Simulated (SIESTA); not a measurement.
SIESTA on MgTi2 (P-62m, 6 atoms in the cell)

No slip was planted in this input, yet its SCF did not converge at the first settings. Method: DFT, LDA PW92, numerical atomic orbitals DZP, PseudoDojo LDA standard norm-conserving potentials (rewritten from UPF to PSML).

The input file:

```
# files in the folder: Mg.psml Ti.psml (PseudoDojo LDA standard)
SystemName  MgTi2
SystemLabel mgti2

NumberOfAtoms                6
NumberOfSpecies              2
%block ChemicalSpeciesLabel
  1 12 Mg
  2 22 Ti
%endblock ChemicalSpeciesLabel
LatticeConstant              1.0 Bohr
%block LatticeVectors
     9.720543315    0.000000000    0.000000000
    -4.860271658    8.418236667    0.000000000
     0.000000000    0.000000000    9.244143359
%endblock LatticeVectors
AtomicCoordinatesFormat      Ang
%block AtomicCoordinatesAndAtomicSpecies
     2.571947572    1.484911515    0.000000000  1
    -0.000002572    2.969827485    0.000000000  1
    -0.813068973    1.408276640    2.445895000  2
     1.626137946    0.000000000    2.445895000  2
     1.758876027    3.046462360    2.445895000  2
     0.000000000    0.000000000    0.000000000  2
%endblock AtomicCoordinatesAndAtomicSpecies

XC.functional                LDA
XC.authors                   PW92
PAO.BasisSize                DZP
PAO.EnergyShift              0.01 Ry
MeshCutoff                   300 Ry
%block kgrid.MonkhorstPack
    6   0   0  0.0
    0   6   0  0.0
    0   0   6  0.0
%endblock kgrid.MonkhorstPack
OccupationFunction           MP
OccupationMPOrder            0
ElectronicTemperature        0.05 eV

MaxSCFIterations             150
SCF.Mixer.Method             Broyden
SCF.Mixer.Weight             0.2
SCF.Mixer.History            8
SCF.DM.Tolerance             1.0E-05
Diag.ParallelOverK           true
WriteForces                  true
```

Output, abridged:

```
        iscf     Eharris(eV)        E_KS(eV)     FreeEng(eV)     dDmax    Ef(eV) dHmax(eV)
   scf:    1    -9640.228959    -9674.615547    -9674.625216  1.335707 -4.372707  7.898165
   scf:    2    -9674.330385    -9676.260774    -9676.273598  0.158297 -4.718991  4.603658
   scf:    3    -9673.437968    -9677.143892    -9677.159498  0.227554 -4.821486  6.465705
   scf:    4    -9679.296210    -9678.758836    -9678.774512  0.088366 -4.986652  2.091772
   scf:    5    -9678.853906    -9678.829745    -9678.844842  0.043515 -5.020006  0.578545
   [... 141 lines left out ...]
   scf:  147    -9678.841201    -9678.841202    -9678.856906  0.000061 -5.012606  0.001817
   scf:  148    -9678.841200    -9678.841201    -9678.856906  0.000099 -5.012607  0.002652
   scf:  149    -9678.841200    -9678.841201    -9678.856906  0.000106 -5.012607  0.002342
   scf:  150    -9678.841201    -9678.841202    -9678.856906  0.000095 -5.012606  0.001932
SCF_NOT_CONV: SCF did not converge in maximum number of steps (required).
SCF_NOT_CONV: SCF did not converge in maximum number of steps (required).
Geom step, scf iteration, dDmax, dHmax:    0   150      0.000095     0.000142
Geom step, scf iteration, dDmax, dHmax:    0   150      0.000095     0.000142

ABNORMAL_TERMINATION
ABNORMAL_TERMINATION
Stopping Program from Node:    0
Stopping Program from Node:    0
```

Task: Which changes of the SCF settings fix it?

Result: Other changes may work too. Of the five tried here, each on its own from the first input, four converged: (1) MaxSCFIterations: 150 → 300, SCF.Mixer.Weight: 0.2 → 0.1, SCF.Mix: default → density; (2) the same with SCF.Mixer.Method: Broyden → Pulay; (3) as (2), but with SCF.Mix: default → Hamiltonian; (4) OccupationFunction: MP → FD, OccupationMPOrder: 0 → default, ElectronicTemperature: 0.05 eV → 0.2 eV. More iterations alone did not help.

```json
[
 {"change": "MaxSCFIterations: 150 → 300; SCF.Mixer.Weight: 0.2 → 0.1; SCF.Mix: default → density", "ending": "converged", "iterations": "29", "energy (eV/atom)": "-1613.1428", "net moment (μB/atom)": "–"},
 {"change": "MaxSCFIterations: 150 → 300; SCF.Mixer.Method: Broyden → Pulay; SCF.Mixer.Weight: 0.2 → 0.1; SCF.Mix: default → density", "ending": "converged", "iterations": "21", "energy (eV/atom)": "-1613.1428", "net moment (μB/atom)": "–"},
 {"change": "MaxSCFIterations: 150 → 300; SCF.Mixer.Method: Broyden → Pulay; SCF.Mixer.Weight: 0.2 → 0.1; SCF.Mix: default → Hamiltonian", "ending": "converged", "iterations": "18", "energy (eV/atom)": "-1613.1428", "net moment (μB/atom)": "–"},
 {"change": "MaxSCFIterations: 150 → 300", "ending": "not converged", "iterations": "300", "energy (eV/atom)": "–", "net moment (μB/atom)": "–"},
 {"change": "OccupationFunction: MP → FD; OccupationMPOrder: 0 → default; ElectronicTemperature: 0.05 eV → 0.2 eV", "ending": "converged", "iterations": "16", "energy (eV/atom)": "-1613.2478", "net moment (μB/atom)": "–"}
]
```

The energies are free energies, with the electronic entropy term. The run at 0.2 eV lies lower because of its broader smearing, so its energy can't be compared with the others.

The starting cell comes from a database of computed structures (which also holds hypothetical and non-ambient phases and stackings), without a prior relaxation at this level.
